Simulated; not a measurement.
Cost and result by functional for the surface energy, mean of two unlike faces, of the (100) surface of cubic KTaO3 in its 1x1 cell (cut with top plane K + O, bottom plane 2 O + Ta), relaxed from an ideal cut (the real face may reconstruct), with unlike faces, outermost plane spacing 2.01 Å in the ideal cut, in the program (plane waves, PAW). Single points on the PBE structure, on one kind of machine; costs are rough ratios of the slab run's core time (references not counted) to the cheapest single point. r2SCAN's cost holds its higher cutoff (500 against 420 eV). Differences are taken against HSE06 for comparison alone: no measured value is at hand, so the table doesn't rank accuracy. HSE06 ran on a coarser k-mesh, which lowers its cost and carries part of its shift.

Slab: 20 atoms, K4O12Ta4, 14.1 Å thick at the start; k 6x6x1, smearing 0.025 eV, dipole-corrected; all atoms relaxed; start symmetry kept, larger cells not searched; no spin, no spin-orbit, no U. These notes are the PBE run's. The cut is polar: KO and TaO2 planes carry opposite formal charges and nothing was added to compensate them, so the surface energies hold for this slab thickness and aren't those of a thick crystal.

| functional | relative cost | surface energy, mean of two unlike faces, (J/m²) | less HSE06 (J/m²) |
|---|---|---|---|
| PBEsol | 1 | 0.90 | 0.14 |
| RPBE | 1 | 0.32 | -0.45 |
| LDA | 1 | 1.21 | 0.44 |
| r2SCAN | 2 | 0.93 | 0.16 |
| HSE06 | 10 | 0.77 | 0.00 |
| PBE (the relaxed run's value) | – | 0.62 | -0.14 |

The values span 0.89 J/m², while the single points' costs differ by a factor of roughly 10. Differences are of unrounded values.

The program is an electronic-structure code.
